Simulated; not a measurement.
**PtS2 (1×1) on MoTe2 (1×1), started at antiparallel, no shift (MoTe2 trigonal-prismatic (1H); PtS2 octahedral (1T); with Te of the lower layer towards S of the upper; facing atoms over hollows or bridges; layers strained to one cell)**

Values marked by level come from PBE+D3(BJ) (plane waves to 420 eV, PAW); PBE+D3(BJ) with spin-orbit coupling (plane waves to 420 eV, PAW); HSE06 (plane waves to 420 eV, PAW). Geometries and values that name no level are of the first. Values not marked SOC have no spin–orbit coupling; the runs are not spin-polarised. Its k-point mesh 9×9×1, Fermi–Dirac width 0.01 eV. HSE06 ran on meshes of its own (9×9×1); its edges and gaps are taken over the mesh and over extra points off it, mostly where PBE has its edges. A dipole correction is on.

The gap between facing atomic planes is 2.86 Å. The step of the vacuum level across the stack (top less bottom) comes out as +0.54 eV, the in-plane strain of PtS2 against the same sheet relaxed alone is -1.1 % and the interaction energy of the frozen layers is -34.9 meV/Å². The interaction energy without the D3 term at this geometry comes out as +6.7 meV/Å² and the PBE gap over the mesh and listed points off it is 0.86 eV, indirect (lowest direct gap 1.09 eV). The valence and conduction edges under the vacuum level of the lower face is 4.83 and 3.97 eV. The HSE06 gap at the same geometry comes out as 1.27 eV. The PBE+SOC gap at the same geometry is 0.75 eV, the valence and conduction offsets, upper less lower, from the shift of the potential inside the sheets comes out as -1.04 and -0.37 eV and the pair of offsets from the separate layers' vacuum levels is -1.52 and -0.85 eV. The alignment of the rigid sheets, which mixing between the layers can blur comes out as type II (staggered).

```xyz
6
Lattice="3.5036 0.0000 0.0000 -1.7518 3.0342 0.0000 0.0000 0.0000 27.1800" Properties=species:S:1:pos:R:3 pbc="T T T"
Te     1.7518     1.0114     9.1015
Mo     0.0000     2.0228    10.9165
Te     1.7518     1.0114    12.7307
S      0.0000     2.0228    15.5861
Pt     0.0000     0.0000    16.8373
S      1.7518     1.0114    18.1079
```
